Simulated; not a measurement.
Consider Ca₃P₂ (space group P-3m1, No. 164; a = 4.670 Å, c = 7.019 Å; a hypothetical phase, not in the database extracts checked). Axes: x lies along a and z along c of the hexagonal cell.

Structures relaxed with Kohn–Sham DFT with the r2SCAN functional, run with PAW and 500 eV plane waves, without spin-orbit coupling.

Base:

Simulated powder pattern, Co Kα, λ = 1.79026 Å (kinematic, ideal powder, no thermal factors, no anomalous dispersion; the 14 strongest lines at most, above 2 %, up to 2θ = 90°):

```json
[
 {"2θ (°)": "25.57", "I/Imax (%)": "11", "hkl": "(100)"},
 {"2θ (°)": "29.55", "I/Imax (%)": "7.7", "hkl": "(002)"},
 {"2θ (°)": "29.60", "I/Imax (%)": "59", "hkl": "(101)"},
 {"2θ (°)": "39.47", "I/Imax (%)": "100", "hkl": "(012)"},
 {"2θ (°)": "44.99", "I/Imax (%)": "8.5", "hkl": "(003)"},
 {"2θ (°)": "45.08", "I/Imax (%)": "82", "hkl": "(110)"},
 {"2θ (°)": "52.46", "I/Imax (%)": "10", "hkl": "(103)"},
 {"2θ (°)": "54.86", "I/Imax (%)": "9.7", "hkl": "(021)"},
 {"2θ (°)": "61.44", "I/Imax (%)": "25", "hkl": "(202)"},
 {"2θ (°)": "65.58", "I/Imax (%)": "15", "hkl": "(113)"},
 {"2θ (°)": "67.56", "I/Imax (%)": "11", "hkl": "(104)"},
 {"2θ (°)": "79.39", "I/Imax (%)": "23", "hkl": "(122)"},
 {"2θ (°)": "83.21", "I/Imax (%)": "13", "hkl": "(300)"},
 {"2θ (°)": "84.90", "I/Imax (%)": "9.8", "hkl": "(015)"}
]
```

One thing is altered: uniaxial stress, 1 GPa compression along z, with the cell and atoms free to relax against it.

Task: Where do the lines fall after the change?

Result: 
Simulated powder pattern, Co Kα, λ = 1.79026 Å (kinematic, ideal powder, no thermal factors, no anomalous dispersion; the 14 strongest lines at most, above 2 %, up to 2θ = 90°):

| 2θ (°) | I/Imax (%) | hkl |
|---|---|---|
| 24.75 | 14 | (100) |
| 29.79 | 51 | (101) |
| 32.96 | 11 | (002) |
| 41.65 | 99 | (012) |
| 43.58 | 100 | (110) |
| 50.37 | 5.0 | (003) |
| 53.68 | 9.3 | (021) |
| 55.71 | 13 | (112) |
| 61.86 | 29 | (202) |
| 68.76 | 11 | (113) |
| 71.53 | 7.1 | (211) |
| 74.68 | 13 | (104) |
| 78.70 | 28 | (122) |
| 80.02 | 15 | (300) |

The indices refer to the base's conventional cell; one index is shown for lines that coincide.

Load acts through the strain it causes; cell and atoms are relaxed under it. Beyond what the load breaks, stability against distortions was not tested.
